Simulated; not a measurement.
# Response to strain in InAs

Start from InAs in the zinc blende structure (space group F-43m, No. 216).

```yaml
crystal:
  lattice:
    - [0.00000, 3.09317, 3.09317]
    - [3.09317, 0.00000, 3.09317]
    - [3.09317, 3.09317, 0.00000]
  atoms:
    - { symbol: In, position: [0.00000, 0.00000, 0.00000] }
    - { symbol: As, position: [0.25000, 0.25000, 0.25000] }
```

Cartesian axes are those of the cell as printed.

Strains are applied to the cell and any free atomic positions relax.

The values are results of PBE, spin-orbit coupling left out, not measurements.

Notes on the quantities. energy relative to the base: free energy F.

```json
[
 {"case": "base", "shortest interatomic distance": "2.679 Å", "energy relative to the base": "0 meV/atom"},
 {"case": "tensor shear ε_xy = +0.86 %", "shortest interatomic distance": "?", "energy relative to the base": "?"},
 {"case": "tensor shear ε_xy = +1.14 %", "shortest interatomic distance": "2.671 Å", "energy relative to the base": "+1.6 meV/atom"},
 {"case": "tensor shear ε_xy = +1.43 %", "shortest interatomic distance": "2.670 Å", "energy relative to the base": "+2.5 meV/atom"},
 {"case": "tensor shear ε_xy = +0.57 %", "shortest interatomic distance": "2.675 Å", "energy relative to the base": "+0.4 meV/atom"},
 {"case": "tensor shear ε_xy = +2.00 %", "shortest interatomic distance": "?", "energy relative to the base": "+4.9 meV/atom"},
 {"case": "tensor shear ε_xy = +1.71 %", "shortest interatomic distance": "?", "energy relative to the base": "+3.6 meV/atom"},
 {"case": "tensor shear ε_xy = +0.29 %", "shortest interatomic distance": "2.677 Å", "energy relative to the base": "+0.1 meV/atom"}
]
```

Problem. Some entries are withheld; estimate them.

Solution. 
- tensor shear ε_xy = +0.86 %, shortest interatomic distance: 2.673 Å
- tensor shear ε_xy = +0.86 %, energy relative to the base: +0.9 meV/atom
- tensor shear ε_xy = +2.00 %, shortest interatomic distance: 2.666 Å
- tensor shear ε_xy = +1.71 %, shortest interatomic distance: 2.668 Å

Stability against distortions was not tested. All final runs are without spin polarisation.
